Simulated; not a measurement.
Cr on the B site (Cr_B) in zinc-blende BP: one set of geometries, relaxed with PBE, evaluated (PAW, plane waves to 420 eV, 500 eV under r2SCAN) with PBE, r2SCAN.

Details: 64-site cell; 2×2×2 shifted k-points; start: the B site; charged states image-corrected; no Hubbard U; not converged in cell size; flagged in the runs: a doubtful potential alignment.

```
quantity                                                                       PBE       r2SCAN
----------------------------------------------------------------------------  ----  -----------
host gap (eV)                                                                 1.25         1.42
ε(+1/0) above the VBM (eV)                                                    0.51  not settled
largest moment on one atom at charge +1 (μB)                                  1.72         1.89
neutral formation energy against alpha boron, bcc Cr, antiferromagnetic (eV)  3.78         3.75
largest moment on one atom at charge 0 (μB)                                   0.85         2.23
```

PBE narrows the gap by 0.17 eV against r2SCAN, the highest level run.

The neutral rows compare different spin states: the total moment is 1 μB in PBE and 3 μB in r2SCAN. The r2SCAN state has a level filled in part and sits on the geometry relaxed for PBE's state, so its formation energy and moment are not settled.

The program is an electronic-structure code.
